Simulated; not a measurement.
Step 2 of the relaxation of Li interstitial in zinc-blende CdTe, charge 0: positions (Å) and forces (eV/Å). These are PBE, PAW (plane waves to 420 eV) values and carry that method's errors. 2×2×2 shifted k-points, spin-polarised from a moment of 1 μB, which the run did not keep: the relaxed end is non-magnetic. The relaxation began from the geometry relaxed at the charge before, with small random moves. Other starts of this defect can end lower.

```
65
Lattice="13.2400 0.0000 0.0000 0.0000 0.0000 -13.2400 0.0000 13.2400 0.0000" Properties=species:S:1:pos:R:3:forces:R:3 pbc="T T T"
Cd    -0.1125    -0.1007     0.1053    0.0373   -0.0752    0.0273
Cd    -0.0882     3.3937    -3.4202    0.0065    0.0776   -0.0016
Cd     3.3965     3.4134     0.1051   -0.0245    0.1284    0.0639
Cd     3.4265    -0.1085    -3.3927    0.0498   -0.1559    0.0300
Te     1.6836     4.9447    -1.6853   -0.1390   -0.1470    0.0959
Te     1.6799     1.6120    -4.8826   -0.0780    0.1419   -0.1124
Te     4.8903     1.7021    -1.6551    0.0484   -0.2048    0.0048
Te     4.9680     4.9592    -4.9728    0.0061    0.0004   -0.0031
Cd    -0.0035     6.6002    -0.0005    0.0153   -0.0233   -0.0110
Cd    -0.0172     9.9253    -3.3318   -0.0191   -0.0009   -0.0226
Cd     3.3183     9.9466     0.0073   -0.0303    0.0398   -0.0275
Cd     3.3310     6.6172    -3.3307    0.0313    0.0307   -0.0246
Te     1.6173    11.6093    -1.6596    0.1668    0.0999    0.0322
Te     1.6495     8.2613    -4.9594    0.0201    0.0439   -0.0151
Te     4.9462     8.2795    -1.6521    0.0433    0.0011   -0.0264
Te     5.0312    11.5125    -5.0391   -0.0489    0.0734    0.0880
Cd     0.0098    -0.0008    -6.6058   -0.0171    0.0043   -0.0126
Cd    -0.0051     3.3128    -9.9478   -0.0358    0.0600    0.0681
Cd     3.3069     3.2955    -6.5961   -0.0231    0.0185    0.0102
Cd     3.3085     0.0005    -9.9545    0.0147   -0.0104   -0.0016
Te     1.6686     4.9453    -8.2838   -0.0480   -0.0344    0.0345
Te     1.6278     1.6688   -11.6315    0.1113   -0.0816   -0.0868
Te     4.9433     1.6577    -8.2752    0.0071   -0.0354   -0.0278
Te     5.0342     5.0227   -11.5284   -0.0472   -0.0343   -0.0237
Cd     0.0219     6.6332    -6.6538   -0.0024    0.0018   -0.0342
Cd     0.0281     9.9069    -9.9110   -0.0066   -0.0183    0.0070
Cd     3.2825     9.8999    -6.6507    0.0040   -0.0128    0.0055
Cd     3.2870     6.6415    -9.9184    0.0171   -0.0016   -0.0237
Te     1.6562    11.6012    -8.2780    0.0119    0.0024   -0.0197
Te     1.6575     8.2772   -11.6117   -0.0205   -0.0298    0.0391
Te     4.9673     8.2646    -8.2816    0.0169    0.0344    0.0079
Te     4.9805    11.5779   -11.5806   -0.0611    0.0697   -0.0405
Cd     6.5889     0.0113    -0.0156   -0.0031   -0.0166   -0.0069
Cd     6.6060     3.3095    -3.3138    0.0503    0.0348   -0.0555
Cd     9.9564     3.2909    -0.0148    0.0106    0.0077   -0.0169
Cd     9.9455    -0.0033    -3.3153   -0.0459   -0.0338   -0.0491
Te     8.2725     4.9452    -1.6523    0.0398   -0.0401   -0.0242
Te     8.2802     1.6540    -4.9630   -0.0286    0.0002    0.0702
Te    11.6569     1.6158    -1.6725   -0.0389    0.1793    0.0333
Te    11.5283     5.0250    -5.0305    0.0496   -0.0919    0.0524
Cd     6.6475     6.6428    -0.0309   -0.0225    0.0123    0.0270
Cd     6.6463     9.9064    -3.2883   -0.0047   -0.0111   -0.0094
Cd     9.9069     9.9038    -0.0303    0.0114    0.0006    0.0025
Cd     9.9059     6.6321    -3.2897   -0.0011   -0.0007    0.0047
Te     8.2762    11.6031    -1.6590   -0.0272    0.0219    0.0094
Te     8.2797     8.2685    -4.9694   -0.0147    0.0109   -0.0033
Te    11.5987     8.2650    -1.6610   -0.0203    0.0051    0.0099
Te    11.5861    11.5950    -4.9739   -0.0153   -0.0599   -0.0082
Cd     6.6442     0.0246    -6.6521   -0.0172   -0.0128    0.0086
Cd     6.6461     3.2734    -9.9113    0.0033    0.0358    0.0011
Cd     9.9160     3.2821    -6.6471    0.0093    0.0216   -0.0187
Cd     9.9030     0.0230    -9.9179    0.0140   -0.0325   -0.0005
Te     8.2725     4.9635    -8.2722    0.0193   -0.0135   -0.0328
Te     8.2753     1.6489   -11.6157   -0.0050    0.0049    0.0077
Te    11.6042     1.6475    -8.2844    0.0096    0.0063    0.0314
Te    11.5775     4.9545   -11.5872    0.0220    0.0228   -0.0415
Cd     6.6206     6.6160    -6.6208    0.0025    0.0120   -0.0066
Cd     6.6269     9.9241    -9.9316    0.0147   -0.0259    0.0377
Cd     9.9275     9.9312    -6.6219    0.0121    0.0015    0.0188
Cd     9.9295     6.6139    -9.9318   -0.0109   -0.0012    0.0191
Te     8.2775    11.5808    -8.2753   -0.0080    0.0020   -0.0296
Te     8.2808     8.2718   -11.5839   -0.0129   -0.0026   -0.0111
Te    11.5755     8.2778    -8.2788    0.0336   -0.0223   -0.0067
Te    11.5279    11.5163   -11.5286   -0.0245    0.0260    0.0044
Li     1.6631     1.6407    -1.6324   -0.0078   -0.0032   -0.0169
```

The cell's energy here lies 0.033 eV above the relaxed end, reached after 4 steps.
